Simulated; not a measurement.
## fcc Au (1 1 1) on 4H silicon carbide (0 0 1) (film strained to the substrate, faces as cut)

A periodic stack without vacuum, fcc Au (1 1 1) on 4H silicon carbide (0 0 1) (film strained to the substrate, faces as cut): substrate slab Si8C8, film Au4, surface cells [[0, 1], [-1, 0]] and [[1, 0], [0, 1]], film strained by +5.3 and +5.3 %, faces Si/C and Au/Au as cut. The SiC is cut inside a Si–C bilayer, so each of its face atoms keeps one bond to the slab and has three broken ones, which the gold caps. The usual SiC basal faces are cut between bilayers and have one broken bond per face atom, so the gaps and contacts below don't describe those.

The start was prepared with a machine-learned potential, and the result is one local minimum, with the in-plane cell held and forces under 0.04 eV/Å; the film can end far from its bulk form.

Level of theory: PBE (plane waves to 420 eV, PAW). No spin–orbit coupling; the runs are not spin-polarised; PBE gaps are too small against experiment. Its k-point mesh 12×12×1, Fermi–Dirac width 0.05 eV.

| Item | Value |
|---|---|
| interface area | 8.3 Å² |
| period | 29.32 Å |
| gaps between the outermost planes at the two interfaces | 1.10 and 1.73 Å |
| Au–Si contacts across the interfaces within 1.22 times the sum of covalent radii | 3, mean 2.49 Å |
| Au–C contacts across the interfaces within 1.22 times the sum of covalent radii | 3, mean 2.10 Å |
| estimate of the barrier | withheld, since the two interfaces are unlike |
| slope of the mean potential energy in the substrate | +1.7 MV/cm × e |

```
CELL_PARAMETERS angstrom
      3.09345     0.00019    -0.06449
      1.54696     2.67958    -0.01250
      0.64950     1.56434    29.32278
ATOMIC_POSITIONS crystal
  Si 0.86158 0.00413 0.10697
  Si 0.91732 0.88909 0.27980
  Si 0.22278 0.27994 0.19340
  Si 0.50069 0.72785 0.02096
  C  0.88254 0.96105 0.17168
  C  0.93828 0.84598 0.34448
  C  0.24383 0.23673 0.25830
  C  0.52140 0.68508 0.08550
  Si 0.97305 0.77398 0.45259
  Si 0.02888 0.65883 0.62527
  Si 0.33431 0.04971 0.53900
  Si 0.61183 0.49820 0.36621
  C  0.99406 0.73080 0.51729
  C  0.04976 0.61609 0.68921
  C  0.35541 0.00627 0.60402
  C  0.63288 0.45494 0.43110
  Au 0.72837 0.25774 0.72678
  Au 0.09036 0.53734 0.80739
  Au 0.45346 0.81938 0.88402
  Au 0.81491 0.10063 0.96184
```
